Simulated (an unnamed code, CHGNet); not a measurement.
## ZnS (wurtzite, the less common polytype), prismatic {10-10} plane, cut in the gap of 1.11 Å between SZn and SZn layers, slip along 1/3<11-20>

One fault in a tilted periodic cell of 12 layers (19.979 Å high, held); atoms relax along the normal alone, which with the held height raises the peaks somewhat. Slip vector 3.845 Å long. Levels: PBE (unnamed code, plane waves, PAW) and the machine-learned potential CHGNet 0.3.0.

No spin-orbit coupling.

```
fraction of slip  CHGNet γ (mJ/m²)  PBE γ (mJ/m²)
----------------  ----------------  -------------
0.000                            0              0
0.083                          243            293
0.167                          658            720
0.250                          837            999
0.333                          947           1160
0.417                         1010            ___
0.500                         1030            ___
0.583                         1010            ___
0.667                          947           1160
0.750                          837            999
0.833                          658            720
0.917                          243            293
```

Q: What belongs in the gaps?

A: 
- 0.417, PBE γ (mJ/m²): 1240
- 0.500, PBE γ (mJ/m²): 1270
- 0.583, PBE γ (mJ/m²): 1240

At the PBE peak CHGNet gives 81 % of the PBE energy.
